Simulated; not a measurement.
MgO in the rock salt type, held in plane at the (001) lattices named and relaxed along the normal. Left out are strains over 5 % and unequal in-plane strains.

Levels used, each named beside its values: PBE (plane waves to 420 eV, PAW); r2SCAN (plane waves to 500 eV, PAW); PBE with spin-orbit coupling (plane waves to 420 eV, PAW); HSE06 (plane waves to 420 eV, PAW); HSE06 with spin-orbit coupling (plane waves to 420 eV, PAW). Geometries and values that name no level are of the first. Values not marked SOC have no spin–orbit coupling; PBE gaps are too small against experiment. HSE06 ran on meshes of its own (7×7×5, 6×6×4, 6×6×5, 5×5×4); its edges and gaps are taken over the mesh and over extra points off it, mostly where PBE has its edges.

```
in-plane lattice of  in-plane strain (%)  strain along the normal (%)
-------------------  -------------------  ---------------------------
AlN                               -4.300                         3.33
VN                                -3.270                         2.44
MgO -3 %                          -3.000                         2.22
MgO -2 %                          -2.000                         1.44
ZnO -3 %                          -1.260                         0.88
MgO -1 %                          -1.000                         0.70
ZnO -2 %                         -0.2400                     withheld
ZnO -1 %                          0.7800                        -0.52
MgO +1 %                           1.000                        -0.65
ZnO                                1.800                        -1.14
TiC                                1.870                        -1.19
MgO +2 %                           2.000                        -1.27
ScN -3 %                           2.880                        -1.78
MgO +3 %                           3.000                        -1.85
ZnO +2 %                           3.830                        -2.31
TaN                                3.900                        -2.34
ZnO +3 %                           4.850                        -2.84
```

Fit y = a + b x to the rows shown by least squares, with x the second column and y the third, and predict the withheld row.

The fit gives a = 0.159 and b = -0.671, with a root-mean-square miss of 0.133 on the rows shown. At x = -0.2400 it predicts 0.32; the run gives 0.16, a miss of +0.16.
